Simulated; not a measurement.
# InN: response to strain

Base system: InN in the zinc blende structure (space group F-43m, No. 216; a = 5.049 Å). Axes: x, y, z lie along the cube axes.

Strains are applied to the cell and any free atomic positions relax; under biaxial strain the out-of-plane vector relaxes too; under stress the whole cell relaxes.

Levels (PAW, earlier PAW set): PBE (420 eV, spin-orbit coupling left out); r2SCAN (500 eV, scalar-relativistic without spin-orbit coupling).

The base cell above is that of PBE; each level relaxes its own structures.

Notes on the quantities. energy relative to the base: free energy F.

```csv
case,"energy relative to the base, PBE","energy relative to the base, r2SCAN"
"biaxial strain −4.18 %, plane normal [001], relaxed out of plane",+26 meV/atom,[?]
"biaxial strain −1.43 %, plane normal [001], relaxed out of plane",+2.8 meV/atom,+2.8 meV/atom
"biaxial strain +2.40 %, plane normal [110], relaxed out of plane",+13 meV/atom,[?]
"biaxial strain +1.31 %, plane normal [111], relaxed out of plane",+4.2 meV/atom,+4.6 meV/atom
uniaxial strain ε_xx = −5.62 %,+26 meV/atom,[?]
uniaxial strain ε_yy = +1.62 %,+2.1 meV/atom,+2.3 meV/atom
uniaxial strain ε_zz = −0.99 %,+0.8 meV/atom,[?]
tensor shear ε_xy = +1.30 %,+2.6 meV/atom,[?]
tensor shear ε_xz = +0.63 %,+0.6 meV/atom,+0.6 meV/atom
"uniaxial stress, 1 GPa tension along z",+0.6 meV/atom,+0.6 meV/atom
tensor shear ε_xz = +0.32 %,+0.2 meV/atom,+0.2 meV/atom
"uniaxial stress, 2 GPa compression along z",+3.0 meV/atom,[?]
```

**Question.** Complete the table.

**Answer.** 
- biaxial strain −4.18 %, plane normal [001], relaxed out of plane, energy relative to the base, r2SCAN: +26 meV/atom
- biaxial strain +2.40 %, plane normal [110], relaxed out of plane, energy relative to the base, r2SCAN: +14 meV/atom
- uniaxial strain ε_xx = −5.62 %, energy relative to the base, r2SCAN: +28 meV/atom
- uniaxial strain ε_zz = −0.99 %, energy relative to the base, r2SCAN: +0.9 meV/atom
- tensor shear ε_xy = +1.30 %, energy relative to the base, r2SCAN: +2.8 meV/atom
- uniaxial stress, 2 GPa compression along z, energy relative to the base, r2SCAN: +2.8 meV/atom

The two levels differ by at most about 2.2 meV/atom. Near ties aside, they put the cases in the same order.

A biaxial case was relaxed in a doubled cell and then solved in the primitive one. A case with no gap was solved on a k-mesh chosen for an insulator, which is coarse for it. Beyond what the load breaks, stability against distortions was not tested. The final runs are not spin-polarised. This is not the structure that InN has at room temperature and ambient pressure.
